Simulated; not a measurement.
# 1T (CdI2-type) GeI2 (model structure): properties by level of theory

| level (code) | lattice parameter a (Å) | lattice parameter c (Å) | enthalpy of formation (eV/atom) |
|---|---|---|---|
| PBE | 4.302 | 7.756 | -0.349 |
| PBEsol | 4.196 | 6.907 | -0.335 |
| PBE-D3(BJ) | 4.215 | 6.840 | -0.345 |
| PBE-D4 | 4.210 | 6.833 | -0.347 |
| rVV10 | 4.297 | 6.841 | -0.373 |

The program's density-functional and Hartree–Fock values are scalar-relativistic unless marked +SOC, with PAW data made under PBE.

Static lattice: no zero-point or thermal effects.

A model structure was made by putting elements into a prototype or built by hand; it is no filed structure, need not be a known phase, and can be a saddle point held by its symmetry.

The program is an electronic-structure code.
